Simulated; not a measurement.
Start of a relaxation of (SrSe)6/(NaBr)6 rock salt (001) superlattice on SrSe:

```yaml
crystal:
  lattice:
    - [4.45038, 0.00000, 0.00000]
    - [0.00000, 4.45038, 0.00000]
    - [0.00000, 0.00000, 36.43775]
  atoms:
    - { symbol: Sr, position: [0.00000, 0.00000, 0.00000] }
    - { symbol: Se, position: [0.50000, 0.50000, 0.00000] }
    - { symbol: Sr, position: [0.50000, 0.50000, 0.08636] }
    - { symbol: Se, position: [0.00000, 0.00000, 0.08636] }
    - { symbol: Sr, position: [0.00000, 0.00000, 0.17273] }
    - { symbol: Se, position: [0.50000, 0.50000, 0.17273] }
    - { symbol: Sr, position: [0.50000, 0.50000, 0.25909] }
    - { symbol: Se, position: [0.00000, 0.00000, 0.25909] }
    - { symbol: Sr, position: [0.00000, 0.00000, 0.34545] }
    - { symbol: Se, position: [0.50000, 0.50000, 0.34545] }
    - { symbol: Sr, position: [0.50000, 0.50000, 0.43181] }
    - { symbol: Se, position: [0.00000, 0.00000, 0.43181] }
    - { symbol: Na, position: [0.00000, 0.00000, 0.51515] }
    - { symbol: Br, position: [0.50000, 0.50000, 0.51515] }
    - { symbol: Na, position: [0.50000, 0.50000, 0.59545] }
    - { symbol: Br, position: [0.00000, 0.00000, 0.59545] }
    - { symbol: Na, position: [0.00000, 0.00000, 0.67576] }
    - { symbol: Br, position: [0.50000, 0.50000, 0.67576] }
    - { symbol: Na, position: [0.50000, 0.50000, 0.75606] }
    - { symbol: Br, position: [0.00000, 0.00000, 0.75606] }
    - { symbol: Na, position: [0.00000, 0.00000, 0.83636] }
    - { symbol: Br, position: [0.50000, 0.50000, 0.83636] }
    - { symbol: Na, position: [0.50000, 0.50000, 0.91667] }
    - { symbol: Br, position: [0.00000, 0.00000, 0.91667] }
```

Computed with PBE (plane waves to 420 eV, PAW). No spin–orbit coupling. Its k-point mesh 6×6×1, Fermi–Dirac width 0.01 eV.

Held fixed: cell quantities a, b, angles; free forces relaxed under 0.02 eV/Å.

Q: What does it relax into, and how much energy is released?

A: The energy falls by 0.054 eV, and the end has space group P4/nmm, which the start had and the run cannot lower.

```yaml
crystal:
  lattice:
    - [4.45038, 0.00000, 0.00000]
    - [0.00000, 4.45038, 0.00000]
    - [0.00000, 0.00000, 36.67398]
  atoms:
    - { symbol: Sr, position: [0.00000, 0.00000, 0.00225] }
    - { symbol: Se, position: [0.50000, 0.50000, 0.00103] }
    - { symbol: Sr, position: [0.50000, 0.50000, 0.08693] }
    - { symbol: Se, position: [0.00000, 0.00000, 0.08732] }
    - { symbol: Sr, position: [0.00000, 0.00000, 0.17307] }
    - { symbol: Se, position: [0.50000, 0.50000, 0.17292] }
    - { symbol: Sr, position: [0.50000, 0.50000, 0.25875] }
    - { symbol: Se, position: [0.00000, 0.00000, 0.25890] }
    - { symbol: Sr, position: [0.00000, 0.00000, 0.34489] }
    - { symbol: Se, position: [0.50000, 0.50000, 0.34449] }
    - { symbol: Sr, position: [0.50000, 0.50000, 0.42956] }
    - { symbol: Se, position: [0.00000, 0.00000, 0.43079] }
    - { symbol: Na, position: [0.00000, 0.00000, 0.51238] }
    - { symbol: Br, position: [0.50000, 0.50000, 0.51540] }
    - { symbol: Na, position: [0.50000, 0.50000, 0.59566] }
    - { symbol: Br, position: [0.00000, 0.00000, 0.59461] }
    - { symbol: Na, position: [0.00000, 0.00000, 0.67534] }
    - { symbol: Br, position: [0.50000, 0.50000, 0.67582] }
    - { symbol: Na, position: [0.50000, 0.50000, 0.75648] }
    - { symbol: Br, position: [0.00000, 0.00000, 0.75599] }
    - { symbol: Na, position: [0.00000, 0.00000, 0.83616] }
    - { symbol: Br, position: [0.50000, 0.50000, 0.83720] }
    - { symbol: Na, position: [0.50000, 0.50000, 0.91943] }
    - { symbol: Br, position: [0.00000, 0.00000, 0.91642] }
```
